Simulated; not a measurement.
# diamond: the defect C vacancy + C vacancy + Co interstitial

These are PBE, PAW (plane waves to 420 eV) values and carry that method's errors. The supercell holds 64 host sites (2×2×2 repeats of the unit cell), with a 2×2×2 shifted k-point sampling for the final energies. Sites at the start: the C site; C 1.55 Å away; midway between the emptied sites. Finite-size correction: monopole term and site-potential alignment. Dielectric constants: PBE linear response of the host. Host gap at this level: 4.13 eV. These values are not converged in cell size to better than tenths of an eV. PBE underestimates the host's gap, which shifts levels and can delocalise carriers. Spin–orbit coupling is left out, and no Hubbard U is applied to the open shells. Each state is the lowest found from its start.

Formation energies E_f are given with the Fermi level at the valence-band maximum. Chemical conditions: host crystal and elements as references (Δμ(C) = 0.14 eV, Δμ(Co) = 0.00 eV; Co taken from its element, since no compound that bounds it was computed at this level; only phases computed here count, gases as isolated molecules at 0 K). Reference phases: C: graphite, Co: hcp Co, ferromagnetic.

```json
[
 {"charge": "+1†", "moment (μB)": "0.0", "point group": "–", "largest move off a lattice site (Å)": "0.13", "image correction with alignment (eV)": "0.37", "E_f, host crystal and elements as references (eV)": "–", "above the lowest spin state (eV)": "0.00"},
 {"charge": "+1†", "moment (μB)": "not spin-polarised", "point group": "–", "largest move off a lattice site (Å)": "0.13", "image correction with alignment (eV)": "0.37", "E_f, host crystal and elements as references (eV)": "–", "above the lowest spin state (eV)": "0.00"},
 {"charge": "0", "moment (μB)": "1.0", "point group": "Cs", "largest move off a lattice site (Å)": "0.10", "image correction with alignment (eV)": "0.00", "E_f, host crystal and elements as references (eV)": "6.36", "above the lowest spin state (eV)": "0.00"},
 {"charge": "−1†", "moment (μB)": "1.0", "point group": "–", "largest move off a lattice site (Å)": "0.08", "image correction with alignment (eV)": "0.35", "E_f, host crystal and elements as references (eV)": "–", "above the lowest spin state (eV)": "0.00"},
 {"charge": "−1", "moment (μB)": "not spin-polarised", "point group": "Cs", "largest move off a lattice site (Å)": "0.08", "image correction with alignment (eV)": "0.35", "E_f, host crystal and elements as references (eV)": "7.38", "above the lowest spin state (eV)": "0.05"},
 {"charge": "−2†", "moment (μB)": "quenched", "point group": "–", "largest move off a lattice site (Å)": "0.08", "image correction with alignment (eV)": "1.45", "E_f, host crystal and elements as references (eV)": "–", "above the lowest spin state (eV)": "0.00"}
]
```

† Not settled in this cell, so no level is given: charge +1: level within 0.1 eV of a band edge or past it; charge −1: a level filled in part; charge −2: a level filled in part.

Point groups are those of the whole cell at tolerances of 0.03 and 0.1 Å ("near" where only the looser one holds); none is given for unsettled states.

Starting moments that weren't kept: charge +1 began with 2 μB and ended with 0.0; charge −1 began with 2 μB and ended with 1.0; charge −2 began with 1 μB and ended with 0.0.

Flagged in the runs: a doubtful potential alignment.

All states together cost about 70 core-minutes (a rough figure).
